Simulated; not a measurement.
Sc: response to strain

Start from Sc in the hcp (Mg type) structure (space group P6_3/mmc, No. 194; relaxed with 0.1 eV smearing).

```yaml
crystal:
  lattice:
    - [3.27535, 0.00000, 0.00000]
    - [-1.63768, 2.83654, 0.00000]
    - [0.00000, 0.00000, 5.10512]
  atoms:
    - { symbol: Sc, position: [0.66667, 0.33333, 0.25000] }
    - { symbol: Sc, position: [0.33333, 0.66667, 0.75000] }
```

Cartesian axes are those of the cell as printed.

Strains are applied to the cell and any free atomic positions relax; under biaxial strain the out-of-plane vector relaxes too.

All numbers come from PBEsol, scalar-relativistic without spin-orbit coupling.

Candidates:
(a) biaxial strain −1.50 %, plane normal [001], relaxed out of plane
(b) biaxial strain −0.50 %, plane normal [001], relaxed out of plane
(c) biaxial strain +1.00 %, plane normal [001], relaxed out of plane
(d) biaxial strain +2.50 %, plane normal [001], relaxed out of plane

### Question
Order them by out-of-plane strain, highest first.

### Answer
(a) biaxial strain −1.50 %, plane normal [001], relaxed out of plane (+0.90 %), (b) biaxial strain −0.50 %, plane normal [001], relaxed out of plane (+0.29 %), (c) biaxial strain +1.00 %, plane normal [001], relaxed out of plane (-0.56 %), (d) biaxial strain +2.50 %, plane normal [001], relaxed out of plane (-1.37 %)

No phonon test of stability was made. The final runs are not spin-polarised.
